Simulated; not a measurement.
How far PBE and r2SCAN part for W, strain tensor (xx, yy, zz, yz, xz, xy) = (+1.64, +2.25, +1.71, −0.62, −0.67, −0.33) %

Base system: W in the bcc (W type) structure (space group Im-3m, No. 229; a = 3.1838 Å; relaxed with 0.1 eV smearing). Axes: x, y, z lie along the cube axes.

(Cell as relaxed with PBE.)

Levels (PAW): PBE (420 eV, without spin-orbit coupling); r2SCAN (500 eV, scalar-relativistic without spin-orbit coupling).

Each level relaxes its own structure.

```csv
base,PBE,r2SCAN
volume per atom,16.14 Å³,15.91 Å³
lattice parameter a,6.017 bohr,5.988 bohr
band gap,zero,zero
```

Now apply this change: strain tensor (xx, yy, zz, yz, xz, xy) = (+1.64, +2.25, +1.71, −0.62, −0.67, −0.33) %, atoms relaxed at fixed cell.

```tsv
quantity	PBE	r2SCAN
pressure (mean of the normal stresses, compression positive)	-14.9 GPa	?
energy relative to the base (free energy F)	+47 meV/atom	?
```

Q: What does r2SCAN give?

A: 
- pressure (mean of the normal stresses, compression positive), r2SCAN: -15.7 GPa
- energy relative to the base (free energy F), r2SCAN: +50 meV/atom

PBE's pressure lies 0.85 GPa above r2SCAN's; PBE's energy relative to the base lies 2.1 meV/atom below r2SCAN's. Neither level is exact; r2SCAN is the comparison here, not a measurement.

No phonon test of stability was made. The final runs are not spin-polarised.
